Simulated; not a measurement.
# What Be on a Ba site, symmetric start does to BaO

The parent structure is a 16-atom supercell of BaO in the rock salt structure (space group Fm-3m, No. 225; a = 5.573 Å) at its relaxed geometry.

The change: a neutral Be on a Ba site, symmetric start, atoms relaxed at fixed cell.

Level of theory: PBE, PAW, cutoff 420 eV, without spin-orbit coupling. Settings: 4×4×4 k-points, 0.01 eV Fermi–Dirac smearing.

The pressure goes from zero to -4.3 GPa and the largest displacement of a host atom from its site in the perfect cell amounts to 0.07 Å. The mean distance from the defect site to its nearest host atoms falls by 0.07 Å, from 2.79 Å to 2.72 Å.

Cost of the whole job for the changed cell (relaxation, final SCF and bands): very roughly 2.4 core-minutes.

In so small a cell the defect repeats every few ångströms: this is an ordered compound, not a dilute defect. The defect started on the symmetric site and kept its symmetry, so it may sit on a saddle. The defect cell was run spin-polarised and its starting moments died away to 0.0 μB, as expected where Be²⁺ replaces Ba²⁺ and all ions keep closed shells.
